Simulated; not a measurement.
Starting structure for H on the 1x1 (111) surface of fcc Ir, one in a 2x1 cell, started at the site 'hollow Ir-Ir-Ir over Ir at depth 4.4 Å'.

```xyz
9
Lattice="5.4744 0.0000 0.0000 -1.3686 2.3705 0.0000 0.0000 0.0000 26.0000" Properties=species:S:1:pos:R:3 pbc="T T T"
Ir     0.0000     1.5803     9.7031
Ir     2.7372     1.5803     9.7031
Ir     1.3686     0.7902    11.8962
Ir     4.1058     0.7902    11.8962
Ir     0.0000     0.0000    14.1038
Ir     2.7372     0.0000    14.1038
Ir     0.0000     1.5803    16.2969
Ir     2.7372     1.5803    16.2969
H      1.3686     0.7902    17.0969
```

The numbers are results of PBE (plane waves to 420 eV, PAW), not measurements.

Slab: 9 atoms, 6.6 Å thick at the start under the adsorbate (thin: gaps and levels are the slab's own); k 6x12x1, smearing 0.1 eV, dipole-corrected; 4 atoms held, the rest relaxed; held to the start's symmetry, so lower structures may exist; no spin, no spin-orbit, no U, no dispersion correction. Held atoms (counted from 1): 1, 2, 3, 4.

### Question
Which atoms move most when this structure relaxes, how far, and what energy is gained?

### Answer
the energy falls by 0.18 eV. At the end it is bonded to 3 Ir. In PBE this state lies 0.04 eV over the lowest of the starts that converged ('top Ir'). Moves over a fifth of the largest (Å, atoms counted from 1):

| atom | Δx | Δy | Δz |
|---|---|---|---|
| H9 | -0.02 | -0.01 | 0.24 |
| Ir7 | -0.03 | -0.02 | 0.04 |

Path of the relaxation:

```csv
step,E − E_final (eV),largest force component (eV/Å)
1,0.183,1.292
2,0.017,0.378
3,0.002,0.098
4,0.000,0.040
5,0.000,0.031
6,0.000,0.015
```
